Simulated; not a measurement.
## W vacancy + Cu on the W site (V_W+Cu_W) in bcc W

The numbers are results of PBE, PAW (plane waves to 420 eV), not measurements. Set-up: 54-site cell; 4×4×4 shifted k-points; start: the W site; W 2.76 Å away; no spin–orbit coupling; no Hubbard U; not converged in cell size; the relaxation kept the symmetry of the starting site; relaxed from one start, so a lower configuration may exist.

Neighbours after relaxation, in Å: of the emptied site: Cu 2.55; of the Cu atom: W 2.71, W 2.71, W 2.71, W 2.81, W 2.81, W 2.81.

Formation energies E_f are those of the neutral cell. Chemical conditions: host crystal and elements as references (Δμ(W) = 0.00 eV, Δμ(Cu) = 0.00 eV; Cu taken from its element, since no compound that bounds it was computed at this level; only phases computed here count, gases as isolated molecules at 0 K). Reference phases: Cu: fcc Cu, W: bcc W.

```csv
charge,moment (μB),point group,largest move off a lattice site (Å),"E_f, host crystal and elements as references (eV)"
0,not spin-polarised,C3v,0.21,4.31
```

Point groups are those of the whole cell at tolerances of 0.03 and 0.1 Å ("near" where only the looser one holds); none is given for unsettled states.

All states together cost very roughly 70 core-minutes.
